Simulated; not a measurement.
Structure of amorphous Ge$_{12}$Sb$_{12}$Te$_{30}$N$_{6}$ (periodic cell):

```
CELL_PARAMETERS angstrom
     11.97168     0.25170     0.47769
      0.25170    11.78606    -0.03036
      0.47769    -0.03036    12.08148
ATOMIC_POSITIONS crystal
  Ge 0.87593 0.02194 0.51034
  Ge 0.91913 0.96754 0.78608
  Ge 0.19218 0.59044 0.79494
  Ge 0.27254 0.02713 0.55880
  Ge 0.76894 0.26920 0.39974
  Ge 0.74208 0.68316 0.33032
  Ge 0.39907 0.14565 0.97263
  Ge 0.82991 0.22574 0.65556
  Ge 0.33725 0.69209 0.43328
  Ge 0.42006 0.89410 0.82920
  Ge 0.17046 0.28757 0.01814
  Ge 0.68090 0.02863 0.72874
  Sb 0.50048 0.43185 0.22016
  Sb 0.18781 0.99783 0.04428
  Sb 0.56143 0.33514 0.62343
  Sb 0.99988 0.59450 0.13936
  Sb 0.63495 0.29709 0.87993
  Sb 0.21119 0.30844 0.71105
  Sb 0.76507 0.77108 0.90931
  Sb 0.90126 0.45854 0.67399
  Sb 0.13849 0.85059 0.34010
  Sb 0.45538 0.88627 0.10792
  Sb 0.76334 0.04215 0.01937
  Sb 0.28556 0.16666 0.26022
  Te 0.55453 0.21331 0.41709
  Te 0.98424 0.66490 0.37160
  Te 0.12718 0.86279 0.60964
  Te 0.52914 0.16223 0.14800
  Te 0.93072 0.86263 0.05659
  Te 0.91316 0.73483 0.70047
  Te 0.10642 0.11908 0.85111
  Te 0.17579 0.53518 0.58669
  Te 0.44762 0.66209 0.61523
  Te 0.76654 0.58310 0.12066
  Te 0.39574 0.13150 0.70070
  Te 0.73808 0.47203 0.49175
  Te 0.01928 0.48604 0.89208
  Te 0.63617 0.95853 0.48920
  Te 0.81994 0.26922 0.18492
  Te 0.28171 0.42271 0.32699
  Te 0.03175 0.35591 0.21979
  Te 0.66976 0.74803 0.60370
  Te 0.38027 0.94412 0.37158
  Te 0.04900 0.06226 0.25899
  Te 0.32222 0.45742 0.06110
  Te 0.69606 0.51493 0.80552
  Te 0.13526 0.19840 0.51503
  Te 0.38436 0.47391 0.83088
  Te 0.25167 0.75172 0.14020
  Te 0.74828 0.90942 0.26492
  Te 0.51609 0.66883 0.27286
  Te 0.50225 0.70490 0.94942
  Te 0.19168 0.81693 0.83162
  Te 0.86919 0.23819 0.91268
  N  0.75666 0.95423 0.86503
  N  0.37752 0.97896 0.97311
  N  0.67010 0.22613 0.71507
  N  0.83625 0.18233 0.50161
  N  0.84216 0.05791 0.67588
  N  0.26071 0.15947 0.08248
```

Level of theory: PBE-D3(BJ), scalar-relativistic without spin-orbit coupling, PAW (unnamed code default set, large-core Te) (plane waves to 420 eV). Neutral PBE cell, which sets pressure and energy: sampling: a 2×2×2 Γ-centred mesh; Fermi-Dirac width 0.05 eV; no spin polarisation. The level spacing at the Fermi energy may part defect states and needn't be the band gap.

A CHGNet melt-quench gave the starting glass, which DFT then relaxed. N atoms were pushed apart under 1.9 Å during the dynamics, to hinder bonds among them. The hot cell started wider than the set density and was brought back towards it in steps. It is the lowest in DFT energy of 3 quenches. It is a model cell: composition and starting density were chosen by hand, and all elements were melted together. The geometry includes D3(BJ) dispersion. Its density started from a set value of 6.27 and ended at 6.10 g/cm³. The simulated quench (nominally 140 K/ps over its main leg) is rapid and tends to freeze in more defects than a deposited or slowly cooled glass has. One small periodic cell is one sample of the glass; other quenches scatter about these values. Volume and shape were free in the relaxation.

### Question
Give the spacing of the highest filled and lowest empty levels.

### Answer

| Item | Result |
|---|---|
| Pressure on a 2×2×2 Γ-centred mesh | 0.01 GPa |
| Largest force and stress component on that mesh (the relaxation ran on one k-point at (1/4, 1/4, 1/4)) | 0.24 eV/Å and 0.2 GPa |
| Level spacing at the Fermi energy on a 2×2×2 Γ-centred mesh (PBE) | within the smearing (under twice its width) |

### Question
At PBE and the zone centre, how localised are the states just below and above the Fermi level (participation number: the atoms over which a state spreads)?

### Answer
The highest filled state is spread over 36.2 atoms' worth, largest on Te31, with weights by element (charge in smoothed Voronoi cells) Te 0.64, Ge 0.19, Sb 0.10. The lowest empty state is spread over 22.0 atoms' worth, largest on Te53, with weights by element (charge in smoothed Voronoi cells) Te 0.63, Sb 0.22, Ge 0.11.

With this smearing, the levels next to the Fermi energy are partly filled.
